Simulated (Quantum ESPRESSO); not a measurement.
σxx against uniaxial strain in zinc-blende BP (space group 216): C11 (Quantum ESPRESSO, PBE)

```
CELL_PARAMETERS angstrom
      0.00000     2.27333     2.27333
      2.23923     0.00000     2.27333
      2.23923     2.27333     0.00000
ATOMIC_POSITIONS crystal
  B  0.00000 0.00000 0.00000
  P  0.75000 0.75000 0.75000
```

Method: PBE, GBRV 1.5 ultrasoft (PBE) pseudopotentials (plane waves; Quantum ESPRESSO). Settings: ecutwfc = 52 Ry; ecutrho = 260 Ry; occupations = smearing; smearing = fermi-dirac; degauss = 0.000734986 Ry; potentials = {B: b_pbe_v1.4.uspp.F.UPF, P: p_pbe_v1.5.uspp.F.UPF}; K_POINTS = automatic 14 14 14 0 0 0; conv_thr = 1e-10 Ry; mixing_beta = 0.4. The cell above is the first row's. The rows stretch one cube axis (x) by the strain ε and hold the other two. Stress is positive in tension. In all rows fractional positions and the k mesh are held.

```csv
ε (%),σxx (GPa)
-1.5,?
-1.0,-3.38
-0.5,-1.66
0.0,0.05
0.5,1.74
1.0,3.41
1.5,5.06
2.0,6.69
```

Taking a parabola for σxx over the 7 complete rows: Least squares gives σxx = 0.051 + 3.3955·ε - 0.0376·ε². Residuals (row less fit): 0.002, -0.004, -0.001, 0.001, 0.001, 0.000, -0.002; standard error 0.002 (degrees of freedom: 4). The slope at ε = 0, 3.3955 GPa per cent, gives C11 ≈ 100 × 3.3955 = 340 GPa, for the static lattice.

Q: Estimate the missing σxx (ε = -1.5); what did the run itself give?

A: σxx = 0.051 + 3.3955 × (-1.5) - 0.0376 × (-1.5)² = -5.127 GPa. The calculation gives -5.13 GPa, which the fit meets to the printed digits. The row lies outside the fitted rows, so this is an extrapolation.

Carrying the step between the two nearest rows on in a straight line would have given -5.10, off by 0.03; series whose last step already gives the withheld value aren't shown. The reference cell has the volume at which an earlier scan in this program and functional put its minimum by a fit. The runs keep the symmetry of the cell, so they don't test it for distortions. The unstrained cell stands at a pressure of -0.05 GPa, and the constants belong to that pressure. By symmetry this strain leaves no force on the atoms; the largest in the rows is 0.000 eV/Å. Cutoffs and mesh are single choices, not tested for convergence of this quantity. Series with a scatter that would blur these digits, or in which a gap closes, are not shown. Strain series were run only where this level's volume lies within 10 % of a first guess from the measured size.
